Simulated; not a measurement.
Defect migration in beta Ga2O3: interstitial Ag, charge state +1. All values below come from PBE, PAW (plane waves to 420 eV).

Cell of 120 host sites held at the relaxed PBE lattice; the Γ point alone; Fermi-Dirac width 0.01 eV, spin-restricted; finite-size errors left in. Energies are static. The charge state is imposed; whether it is stable for some Fermi level was not computed. Sites that were not tried may lie lower.

Barriers: single points on a 2×2×2 k-point mesh shifted by half a step at the bands' geometries (they differ from the bands' own by up to 0.05 eV, and are uncertain by about as much).

Relaxed starting cell (atoms counted from 1):

```xyz
121
Lattice="12.4550 0.0000 0.0000 0.0000 9.2503 0.0000 -2.7827 0.0000 11.4204" Properties=species:S:1:pos:R:3 pbc="T T T"
Ga     0.0200    -0.0415     4.5547
Ga    -1.3563    -0.0024    10.2719
Ga     0.0716     3.0968     4.5605
Ga    -1.3768     3.0795    10.2366
Ga     0.0757     6.1248     4.5514
Ga    -1.3883     6.1615    10.2326
Ga     4.8053     1.5297     1.1560
Ga     3.4275     1.5690     6.8737
Ga     4.8368     4.6165     1.1945
Ga     3.3720     4.6513     6.8752
Ga     4.8252     7.6985     1.1907
Ga     3.3785     7.6802     6.8676
Ga     1.5353     1.5484     1.7860
Ga     0.2139     1.5321     7.5235
Ga     1.5418     4.6373     1.7632
Ga     0.1568     4.5998     7.5339
Ga     1.5313     7.7009     1.7834
Ga     0.2089     7.6485     7.5293
Ga     3.2352    -0.0049     3.9047
Ga     1.9126    -0.0213     9.6427
Ga     3.2406     3.1276     3.8968
Ga     1.9175     3.0766     9.6443
Ga     3.2905     6.1775     3.8929
Ga     1.9070     6.1398     9.6633
O      1.8907     0.0015     0.6365
O      0.4714    -0.0384     6.3527
O      1.8697     3.0859     0.6112
O      0.5418     3.0731     6.3489
O      1.8675     6.1710     0.6013
O      0.5437     6.1204     6.3465
O      2.9791     1.5652     5.0750
O      1.5576     1.5257    10.7912
O      2.9057     4.6550     5.0796
O      1.5819     4.6066    10.8253
O      2.9092     7.7042     5.0788
O      1.5772     7.6908    10.8160
O      1.3705    -0.0006     3.2195
O     -0.0044    -0.0229     8.9494
O      1.3829     3.0966     3.2038
O      0.0060     3.0795     8.9508
O      1.3862     6.1557     3.1963
O      0.0028     6.1305     8.9597
O      3.4529     1.5510     2.4779
O      2.0775     1.5281     8.2088
O      3.4454     4.6459     2.4668
O      2.0620     4.6207     8.2306
O      3.4423     7.6975     2.4764
O      2.0655     7.6796     8.2237
O      5.8219    -0.0037     1.4667
O      4.3237    -0.0226     7.2189
O      5.8243     3.0630     1.4627
O      4.3612     3.1332     7.2334
O      5.8383     6.1617     1.5006
O      4.4076     6.1663     7.1794
O     -0.8760     1.5508     4.2083
O     -2.3725     1.5308     9.9588
O     -0.9608     4.6092     4.2510
O     -2.3897     4.6163     9.9260
O     -0.9116     7.6436     4.1942
O     -2.3761     7.7151     9.9649
Ga     5.9950     1.6081     4.3156
Ga     4.8457     1.5200    10.2757
Ga     6.2523     4.6756     4.5322
Ga     4.8442     4.6063    10.2643
Ga     6.2171     7.7346     4.5454
Ga     4.8297     7.6860    10.3080
Ga    11.0569     0.0071     1.1530
Ga     9.9118    -0.0818     7.1124
Ga    11.0742     3.0911     1.1193
Ga     9.6853     3.0416     6.8803
Ga    11.0599     6.1706     1.1609
Ga     9.6503     6.1012     6.8934
Ga     7.7572     0.0052     1.8184
Ga     6.1805    -0.0562     7.6560
Ga     7.7623     3.0708     1.7791
Ga     6.2984     3.1358     7.5251
Ga     7.7720     6.1505     1.8112
Ga     6.3465     6.1586     7.5071
Ga     9.7209     1.5819     3.7723
Ga     8.1467     1.5205     9.6090
Ga     9.5562     4.6153     3.9205
Ga     8.1321     4.6264     9.6139
Ga     9.6054     7.6378     3.9007
Ga     8.1417     7.7071     9.6488
O      8.1440     1.5263     0.6293
O      6.2199     1.6237     6.2840
O      8.1242     4.6153     0.6341
O      6.7106     4.6354     6.3262
O      8.1190     7.7021     0.6721
O      6.6356     7.7425     6.3708
O      9.6885    -0.0991     5.1406
O      7.7572     0.0004    10.7989
O      9.2619     3.0334     5.0563
O      7.7852     3.0751    10.7546
O      9.1907     6.1401     5.0997
O      7.7790     6.1618    10.7916
O      7.5604     1.5612     3.1898
O      6.1966     1.4993     8.9248
O      7.6322     4.6244     3.2389
O      6.2074     4.6152     8.9354
O      7.6495     7.7530     3.2996
O      6.1913     7.6961     8.9739
O      9.7053     0.0272     2.5017
O      8.3443    -0.0342     8.2370
O      9.7122     3.0818     2.4542
O      8.2535     3.0216     8.1270
O      9.6967     6.1611     2.4897
O      8.2710     6.1539     8.1872
O     12.0492     1.5474     1.4454
O     10.7381     1.5477     7.2404
O     12.0482     4.6297     1.4477
O     10.6679     4.5786     7.1772
O     12.0445     7.7159     1.4422
O     10.7373     7.5670     7.2625
O      5.1668    -0.0209     4.1822
O      3.8539    -0.0207     9.9823
O      5.1676     3.2084     4.1655
O      3.8595     3.0612     9.9827
O      5.2334     6.1977     4.2513
O      3.8555     6.1476     9.9797
Ag     7.9511     0.7547     5.7126
```
Cell charge +1.

End state 1 differs by these moves (Å; atoms that move under 0.08 Å are left out):

| atom | element | Δx | Δy | Δz |
|---|---|---|---|---|
| 16 | Ga | 0.05 | 0.07 | 0.00 |
| 18 | Ga | -0.05 | 0.07 | 0.00 |
| 26 | O | 0.07 | 0.04 | 0.00 |
| 28 | O | -0.07 | 0.04 | 0.00 |
| 30 | O | 0.00 | 0.08 | 0.00 |
| 57 | O | 0.05 | 0.07 | -0.06 |
| 59 | O | -0.05 | 0.07 | 0.06 |
| 61 | Ga | 0.00 | -0.14 | 0.00 |
| 63 | Ga | -0.04 | -0.09 | 0.01 |
| 65 | Ga | 0.04 | -0.09 | -0.01 |
| 68 | Ga | -0.23 | 0.11 | -0.23 |
| 70 | Ga | 0.23 | 0.11 | 0.23 |
| 72 | Ga | 0.00 | 0.12 | 0.00 |
| 74 | Ga | 0.12 | -0.01 | -0.13 |
| 76 | Ga | -0.12 | -0.01 | 0.13 |
| 79 | Ga | 0.00 | -0.09 | 0.00 |
| 81 | Ga | 0.05 | 0.07 | -0.02 |
| 83 | Ga | -0.05 | 0.07 | 0.02 |
| 86 | O | 0.00 | -0.17 | 0.00 |
| 88 | O | -0.08 | -0.05 | 0.04 |
| 90 | O | 0.08 | -0.05 | -0.04 |
| 91 | O | -0.43 | 0.14 | -0.08 |
| 93 | O | 0.43 | 0.14 | 0.08 |
| 99 | O | 0.02 | -0.05 | 0.06 |
| 101 | O | -0.02 | -0.05 | -0.06 |
| 104 | O | -0.09 | 0.09 | -0.11 |
| 106 | O | 0.09 | 0.09 | 0.11 |
| 112 | O | 0.07 | 0.18 | 0.09 |
| 114 | O | -0.07 | 0.18 | -0.09 |
| 115 | O | 0.00 | -0.11 | -0.02 |
| 117 | O | 0.00 | -0.11 | 0.02 |
| 121 | Ag | 0.00 | 1.56 | 0.00 |

**Question.** What forward and backward barriers to end state 1 does PBE, PAW give?

**Answer.** forward 0.15 eV, backward 0.15 eV; at the saddle point atom 121 has neighbours Ga at 2.54, 2 Ga at 2.63; O at 2.05, 2 O at 2.23, O at 2.64 Å. The saddle point's order was not checked, and it lies on a symmetry element of the cell, where a band can be held.
